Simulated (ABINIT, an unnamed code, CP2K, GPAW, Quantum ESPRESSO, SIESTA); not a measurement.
# Code comparison for MoP (P-6m2, 2 atoms in the cell)

Self-consistent single point.

```
CELL_PARAMETERS angstrom
      3.23476     0.00000     0.00000
     -1.61738     2.80138     0.00000
      0.00000     0.00000     3.18228
ATOMIC_POSITIONS crystal
  Mo 0.00000 0.00000 0.00000
  P  0.33333 0.66667 0.50000
```

Shared settings, as the unnamed code writes them: kpoints.mp_grid.grid = 8 8 7; scf.occupations.method = fermi_dirac; scf.occupations.width = 0.0073 Ry. Potentials and cutoffs stand in the table.

| code | model | pressure (GPa) | cutoff |
|---|---|---|---|
| unnamed code | PBEsol, default PAW files made with PBE | -4.46 | default |
| SIESTA | GGA PBEsol, numerical atomic orbitals DZP, PseudoDojo PBEsol standard norm-conserving potentials (rewritten from UPF to PSML) | -4.52 | grid 350 Ry |
| CP2K | PBEsol, GPW, DZVP-MOLOPT-SR-GTH basis, GTH-PBE potentials (GTH_POTENTIALS) | -2.95 | grid 500 Ry |
| GPAW | PBEsol, GPAW PAW datasets PBEsol (made by gpaw-setup) | -4.06 | 600 eV |
| Quantum ESPRESSO | PBEsol, GBRV 1.5 ultrasoft (PBESOL) pseudopotentials | -4.72 | 40 Ry |
| ABINIT | PBEsol, PAW (JTH v2.0 PBE PAW, files made for PBE) | -3.76 | 21 Ha |

On the unnamed code's run: spin polarisation is off; with an odd number of electrons in the cell that forces a metal, and a magnetic state may lie lower.

The spread over the programs that give each value: pressure within 1.77 GPa.

SIESTA and CP2K use small atom-centred bases, whose incompleteness enters pressures, forces and empty levels differently from a plane-wave cutoff. The unnamed code's pressure is given at a fixed set of plane waves, as the other plane-wave codes print theirs; with its correction for the finite basis it is -4.43 GPa. In the pressure, CP2K (by 1.30) lies more than 1 GPa from the median of the plane-wave programs.

The starting cell comes from a database of computed structures (which also holds hypothetical and non-ambient phases and stackings), without a prior relaxation at this level.

Left out of this page: Elk and FLEUR (not drawn, or without a comparable value).

Keys are those of the unnamed code.
